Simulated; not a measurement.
Take C in the diamond structure (space group Fd-3m, No. 227; a = 3.554 Å) as the base.

The other end (x = 1) is Si in the diamond structure (space group Fd-3m, No. 227): 20.05 Å³/atom, gap 0.47 eV.

Level of theory: DFT with PBEsol, PAW potentials and a 420 eV plane-wave cutoff, spin-orbit coupling left out.

Base values:

The volume per atom is 5.61 Å³. The valence-band top at Γ is 0.00, 0.00, 0.00 eV and the band gap is 4.03 eV.

Modification: a fraction x = 0.125 of the C sites is given to Si, ordered in a cell of 8 atoms (starting symmetry Pmm2) and fully relaxed.

Starting cell:

```yaml
crystal:
  lattice:
    - [0.00000, -1.95008, -1.95008]
    - [-3.90017, 0.00000, 0.00000]
    - [0.00000, 3.90017, -3.90017]
  atoms:
    - { symbol: C, position: [0.00000, 0.50000, 0.00000] }
    - { symbol: C, position: [0.50000, 0.00000, 0.75000] }
    - { symbol: Si, position: [0.00000, 0.50000, 0.50000] }
    - { symbol: C, position: [0.50000, 0.00000, 0.25000] }
    - { symbol: C, position: [0.50000, 0.25000, 0.00000] }
    - { symbol: C, position: [0.00000, 0.75000, 0.75000] }
    - { symbol: C, position: [0.50000, 0.25000, 0.50000] }
    - { symbol: C, position: [0.00000, 0.75000, 0.25000] }
```

### Question
What does the calculation give for the volume per atom, valence-band top at Γ, band gap and gap character after the change?

### Answer
The volume per atom grows by 1.13 Å³ (5.61 Å³ → 6.74 Å³); the valence-band top at Γ (three highest levels, from the VBM) changes from 0.00, 0.00, 0.00 eV to 0.00, -0.73, -1.02 eV; the band gap drops by 2.656 eV to 1.38 eV; the gap character (in this cell's own zone, which can be folded) amounts to indirect, Γ → X.

These are small ordered cells, not random alloys; other orderings at the same x differ. No phonon test of stability was made. Labels are those of the standard path for the cell's own space group.
